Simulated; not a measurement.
Consider GaSe in the beta-GaS type structure (space group P6_3/mmc, No. 194; a = 3.769 Å, c = 15.964 Å; layered, stacked along the Cartesian z axis).

(Cell as relaxed with PBE-D3(BJ).)

Levels (PAW, earlier PAW set): PBE-D3(BJ) (420 eV, spin-orbit coupling left out); PBEsol-D3(BJ) (420 eV, no SOC).

Each level relaxes its own structure.

```tsv
base	PBE-D3(BJ)	PBEsol-D3(BJ)
volume per atom	24.55 Å³	23.04 Å³
lattice parameter a	376.9 pm	370.5 pm
band gap	0.87 eV	0.82 eV
```

Now apply this change: every Se is replaced by Ge, then cell and atoms are relaxed.

| quantity | PBE-D3(BJ) | PBEsol-D3(BJ) |
|---|---|---|
| c/a ratio | 3.763 | 3.917 |
| shortest interatomic distance | 255.1 pm | 249.2 pm |

PBE-D3(BJ)'s c/a ratio lies 0.154 below PBEsol-D3(BJ)'s; PBE-D3(BJ)'s shortest interatomic distance lies 5.9 pm above PBEsol-D3(BJ)'s (2.4 %). Neither level is exact; PBEsol-D3(BJ) is the comparison here, not a measurement.

Stability against distortions was not tested. As relaxed here, GaGe is a hypothetical phase, not in the database extracts checked. All final runs are without spin polarisation. The program warned that a D3 coordination switch lies within reach, so dispersion energies are less smooth here.
